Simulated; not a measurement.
## CsPbCl3, response to strain

The reference is CsPbCl₃ in the cubic perovskite structure (space group Pm-3m, No. 221; a = 5.619 Å). Axes: x, y, z lie along the cube axes.

Strains are applied to the cell and any free atomic positions relax; under biaxial strain the out-of-plane vector relaxes too.

The values are results of DFT with PBEsol, PAW potentials and a 420 eV plane-wave cutoff, no spin-orbit coupling, not measurements.

Notes on the quantities. pressure: mean of the normal stresses, compression positive.

```json
[
 {"variant": "base", "pressure": "0.00 GPa", "gap character": "direct at R", "band gap": "1.83 eV"},
 {"variant": "biaxial strain −0.35 %, plane normal [001], relaxed out of plane", "pressure": "0.15 GPa", "gap character": "direct at A", "band gap": "1.78 eV"},
 {"variant": "isotropic strain −1.23 %", "pressure": "1.01 GPa", "gap character": "direct at R", "band gap": "1.66 eV"},
 {"variant": "isotropic strain +1.32 %", "pressure": "-0.90 GPa", "gap character": "direct at R", "band gap": "2.00 eV"},
 {"variant": "isotropic strain +1.77 %", "pressure": "-1.16 GPa", "gap character": "direct at R", "band gap": "2.05 eV"},
 {"variant": "uniaxial strain ε_yy = −2.81 %", "pressure": "___", "gap character": "direct at A", "band gap": "___"},
 {"variant": "uniaxial strain ε_yy = −2.33 %", "pressure": "0.66 GPa", "gap character": "direct at A", "band gap": "1.66 eV"},
 {"variant": "tensor shear ε_xy = +0.78 %", "pressure": "0.00 GPa", "gap character": "direct at T", "band gap": "1.80 eV"}
]
```

**Question.** What belongs in the blanks?

**Answer.** 
- uniaxial strain ε_yy = −2.81 %, pressure: 0.82 GPa
- uniaxial strain ε_yy = −2.81 %, band gap: 1.61 eV

Spin-orbit coupling, missing from the scalar runs, can matter with Pb. No phonon test of stability was made. Many cubic perovskites are stable only at high temperature; tilts and polar distortions were not tested. This is not the structure that CsPbCl3 has at room temperature and ambient pressure. k-point labels follow each cell's own Brillouin zone.
